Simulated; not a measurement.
Ir: thickness series

Consider Ir in the fcc (Cu type) structure (space group Fm-3m, No. 225).

```xyz
1
Lattice="0.0000 1.9354 1.9354 1.9354 0.0000 1.9354 1.9354 1.9354 0.0000" Properties=species:S:1:pos:R:3 pbc="T T T"
Ir     0.0000     0.0000     0.0000
```

Cartesian axes are those of the cell as printed.

Free-standing slabs (1 atom(s) a layer) normal to [111] with 15 Å of vacuum; in-plane cell held at bulk.

Level of theory: PBE, scalar-relativistic without spin-orbit coupling.

Notes on the quantities. excess energy per area of both faces: slab less bulk energy over the cell's area: twice a surface energy; uncertain by up to 0.2 J/m²; layer's space group: with vacuum.

| case | thickness between the outermost nuclei | excess energy per area of both faces | shortest interatomic distance | layer's space group |
|---|---|---|---|---|
| base | – | – | 2.737 Å | – |
| 1 layer | – | – | 2.737 Å | P6/mmm (No. 191) |
| 2 layers | 2.15 Å | 4.69 J/m² | 2.665 Å | P-3m1 (No. 164) |
| 3 layers | 4.34 Å | 4.6 J/m² | 2.685 Å | P-3m1 (No. 164) |
| 4 layers | 6.59 Å | 4.6 J/m² | 2.704 Å | P-3m1 (No. 164) |
| 5 layers | 8.84 Å | 4.7 J/m² | 2.700 Å | P-3m1 (No. 164) |
| 6 layers | 11.07 Å | 4.7 J/m² | 2.699 Å | P-3m1 (No. 164) |
| 7 layers | 13.30 Å | 4.6 J/m² | 2.698 Å | P-3m1 (No. 164) |

Slab and bulk use different k-meshes, which limits the precision of the excess energy. No phonon test of stability was made. The final runs are not spin-polarised.
